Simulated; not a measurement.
Band offsets of GaP less AlP at a (001) junction, both in the zinc blende type on the lattice of AlP, plain interfaces, from a 6/14 superlattice relaxed at PBE. Every level ran on that geometry; hybrids on coarser meshes.

Levels used, each named beside its values: PBE (plane waves to 420 eV, PAW); HSE06 (plane waves to 420 eV, PAW). Geometries and values that name no level are of the first. Scalar-relativistic, without spin–orbit coupling; PBE gaps are too small against experiment. Its k-point mesh 6×6×1, Fermi–Dirac width 0.01 eV. HSE06 ran on meshes of its own (5×5×4, 4×4×1); its edges and gaps are taken over the mesh and over extra points off it, mostly where PBE has its edges.

| level | valence offset (eV) | conduction offset (eV) | alignment |
|---|---|---|---|
| PBE | +0.49 | +0.43 | type II |
| HSE06 edges, PBE line-up | (withheld) | (withheld) | (withheld) |
| HSE06 | (withheld) | (withheld) | – |

Some entries are withheld; supply them.


- HSE06 edges, PBE line-up, valence offset (eV): +0.53
- HSE06 edges, PBE line-up, conduction offset (eV): +0.54
- HSE06 edges, PBE line-up, alignment: type II
- HSE06, valence offset (eV): +0.54
- HSE06, conduction offset (eV): +0.54

Against the last row, PBE's valence offset differs by -0.05 eV and its conduction offset by -0.11 eV (PBE less that row).
